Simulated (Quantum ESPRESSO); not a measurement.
## Short convergence ladders for GaN (R3m, 2 atoms in the cell)

```yaml
crystal:
  lattice:
    - [0.00000, 2.24870, 2.24870]
    - [2.24870, 0.00000, 2.24870]
    - [2.24870, 2.24870, 0.00000]
  atoms:
    - { symbol: Ga, position: [0.00642, 0.00642, 0.00642] }
    - { symbol: N, position: [0.25000, 0.25000, 0.25000] }
```

Base method: PBE, PseudoDojo standard norm-conserving (PBE) pseudopotentials (plane waves; Quantum ESPRESSO).

Base settings: ecutwfc = 85 Ry; occupations = smearing; smearing = fd; degauss = 0.00147 Ry; potentials = {Ga: Ga.upf, N: N.upf}; K_POINTS = automatic 5 5 5 0 0 0; conv_thr = 1e-09 Ry; mixing_beta = 0.7.

The count of work is k-points × plane waves × bands × iterations; it is no time. 

**The cutoff for other potential files**

Level: DFT, PBE, plane waves, PseudoDojo stringent norm-conserving (PBE) pseudopotentials.

The second cell is the first with its lattice scaled by 0.98.

The mesh stays at the base's, so the ladder's end is converged at best in this setting alone.

Only quantities that move along the ladder and can be compared are tabulated.

| ecutwfc | free energy less the last step's (meV/atom) | energy of the compressed cell less the first (meV/atom) | pressure (GPa) | largest difference of a force vector from the last step's (eV/Å) | gap on the mesh (eV) | count of work / last |
|---|---|---|---|---|---|---|
| 52 Ry | 40650.14 | -127.97 | -1833.95 | 0.031 | 1.019 | 0.097 |
| 63 Ry | 13382.58 | -11.73 | -873.14 | 0.012 | 1.647 | 0.11 |
| 80 Ry | 1395.60 | 82.04 | -156.54 | 0.005 | 1.721 | 0.18 |
| 98 Ry | 47.31 | 51.66 | -3.98 | 0.001 | 1.732 | 0.28 |
| 115 Ry | 1.49 | 52.94 | 6.11 | 0.000 | 1.733 | 0.35 |
| 138 Ry | 0.96 | 52.93 | 6.14 | 0.000 | 1.733 | 0.47 |
| 172 Ry | 0.43 | 52.93 | 6.15 | 0.000 | 1.733 | 0.64 |
| 230 Ry | 0.00 | 52.93 | 6.15 | 0.000 | 1.733 | 1.0 |

Coarsest ecutwfc that holds the gap on the mesh within 0.01 eV of the last step, with all finer ones: 98 Ry, at 0.28 of the last step's count of work; the step before is off by 0.012 eV.

Coarsest ecutwfc that holds the energy of the compressed cell less the first within 2 meV/atom of the last step, with all finer ones: 98 Ry, at 0.28 of the last step's count of work; the step before is off by 29 meV/atom.

Coarsest ecutwfc that holds the pressure within 0.05 GPa of the last step, with all finer ones: 115 Ry, at 0.35 of the last step's count of work; the step before is off by 10 GPa.

The energy difference between the two cells stays within 1 meV/atom of the last step's from 115 Ry on, the total only from 138 Ry on: much of the error is common to both cells and cancels.

At the lowest cutoff the pressure lies 1840 GPa under the last step's, the usual sign of Pulay stress in an incomplete plane-wave basis.

**The density cutoff**

The second cell is the first with its lattice scaled by 0.98.

The mesh stays at the base's, so the ladder's end is converged at best in this setting alone.

Only quantities that move along the ladder and can be compared are tabulated.

```tsv
ecutrho	free energy less the last step's (meV/atom)	energy of the compressed cell less the first (meV/atom)	pressure (GPa)
170 Ry	-9.93	52.58	8.55
255 Ry	0.00	55.37	6.68
340 Ry	0.00	55.37	6.68
425 Ry	0.00	55.37	6.68
510 Ry	0.00	55.37	6.68
680 Ry	0.00	55.37	6.68
850 Ry	0.00	55.37	6.68
1020 Ry	0.00	55.37	6.68
1360 Ry	0.00	55.37	6.68
```

Coarsest ecutrho that holds the pressure within 0.05 GPa of the last step, with all finer ones: 255 Ry; the step before is off by 1.9 GPa.

Coarsest ecutrho that holds the energy of the compressed cell less the first within 2 meV/atom of the last step, with all finer ones: 255 Ry; the step before is off by 2.8 meV/atom.

Coarsest ecutrho that holds the free energy within 1 meV/atom of the last step, with all finer ones: 255 Ry; the step before is off by 9.9 meV/atom.

On the base run: the starting cell has typed, rounded lattice constants, without a prior relaxation at this level. Its lattice was rescaled by up to half a per cent. One atom was moved a little off its site on purpose. In the base run, with a pressure of about 7 GPa the cell is away from its equilibrium volume at this level.
